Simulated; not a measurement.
**GaSb in the zinc blende structure (space group F-43m, No. 216)**

GaSb is modelled in the cubic space group F-43m (No. 216), the zinc blende structure, Pearson symbol cF8. Cell: a = 6.049 Å, b = 6.049 Å, c = 6.049 Å, α = 90.00°, β = 90.00°, γ = 90.00°. Ga on 4a has 4 Sb at 2.619 Å (tetrahedral). Sb on 4d has 4 Ga at 2.619 Å (tetrahedral). (Neighbours: up to the widest gap in distance over summed covalent radii, below 1.35, at either atom; cation-cation and far metal-metal contacts left out.)
(The calculation used a cell of 2 atoms; values per cell refer to that cell.)

Calculations: LDA, no spin-orbit coupling. k-mesh 13×13×13 (Γ-centred); smearing 0.05 eV (Fermi–Dirac).

| Property | Result |
|---|---|
| Volume per atom | 27.66 Å³ |
| Density | 5.75 g/cm³ |
| Band gap | 0.07 eV (direct, at Γ) |
| Total energy | -5021.527 eV/atom (σ→0; compares only within this code and set-up) |

With Sb present, leaving out spin-orbit coupling can change the band edges. Stability against distortions was not tested. The zero or small gap of GaSb can change with the level of theory.
